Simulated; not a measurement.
The complex Ag vacancy + N interstitial in fcc Ag (the Ag site; off centre in the vacancy) and its isolated parts, neutral cells.

Method: PBE, PAW (plane waves to 420 eV). Set-up: 32-site cell; 6×6×6 shifted k-points; not converged in cell size; the relaxation kept the symmetry of the starting site.

| defect | charge | E_f, elements as references (eV) |
|---|---|---|
| Ag vacancy | 0 | 0.82 |
| N interstitial [started at void with 6Ag nearest] | 0 | 3.45 |

Task: Is the complex bound, by how much, and in which charge state?

Result: The complex has charge 0 and E_f = 3.95 eV: 0.82 + 3.45 − (3.95) = 0.32 eV, bound.
